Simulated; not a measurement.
A computed series for AlNi3: magnetic orders

Start from AlNi3 in the Cu3Au type structure (space group Pm-3m, No. 221; a = 3.567 Å; weakly magnetic (sensitive to the mesh)).

Each order is relaxed in cell and atoms; arrows give the starting signs on the magnetic atoms. No antiparallel order survived: each such start ended either non-magnetic or in the base's ferromagnetic state, with all Ni moments parallel.

Method: PBE (plane waves to 420 eV, PAW, scalar-relativistic without spin-orbit coupling).

Notes on the quantities. energy relative to the base: σ→0; rounded to 0.01 eV.

| variant | magnetic state | largest site moment | lattice parameter a | energy relative to the base |
|---|---|---|---|---|
| base | weakly magnetic (sensitive to the mesh) | 0.27 μB | 3.567 Å | 0.00 eV/atom |
| ↑↓↑↓↑↓ start, q = (1/2, 1/2, 1/2), 8 atoms | non-magnetic | 0.00 μB | 3.565 Å | +0.01 eV/atom |
| ↑↑↑↓↓↓ start, q = (1/2, 1/2, 1/2), 8 atoms | weakly magnetic (sensitive to the mesh) | 0.27 μB | 3.567 Å | 0.00 eV/atom |
| non-magnetic | – | – | 3.565 Å | +0.01 eV/atom |
| ↑↓↑↑↓↓ start, q = (0, 1/2, 1/2), 8 atoms | weakly magnetic (sensitive to the mesh) | 0.27 μB | 3.567 Å | 0.00 eV/atom |
| ↑↓↑↓↑↓ start, q = (0, 1/2, 1/2), 8 atoms | non-magnetic | 0.00 μB | 3.565 Å | +0.01 eV/atom |
| ↑↓↑↓↓↑ start, q = (0, 0, 1/2), 8 atoms | non-magnetic | 0.00 μB | 3.565 Å | +0.01 eV/atom |

The magnetic state is the one reached from the starting moments; the real material's order can differ, and small cells can't hold many antiferromagnetic ones. Whether these cells are dynamically stable was not tested. Starting moments died away, wholly or in part, for ↑↓↑↓↑↓ start, q = (1/2, 1/2, 1/2), 8 atoms, ↑↑↑↓↓↓ start, q = (1/2, 1/2, 1/2), 8 atoms, ↑↓↑↑↓↓ start, q = (0, 1/2, 1/2), 8 atoms and ↑↓↑↓↑↓ start, q = (0, 1/2, 1/2), 8 atoms and more; another magnetic solution may exist. Spin-polarised in the final run: base, ↑↑↑↓↓↓ start, q = (1/2, 1/2, 1/2), 8 atoms and ↑↓↑↑↓↓ start, q = (0, 1/2, 1/2), 8 atoms; the other runs are not.

The program is an electronic-structure code.
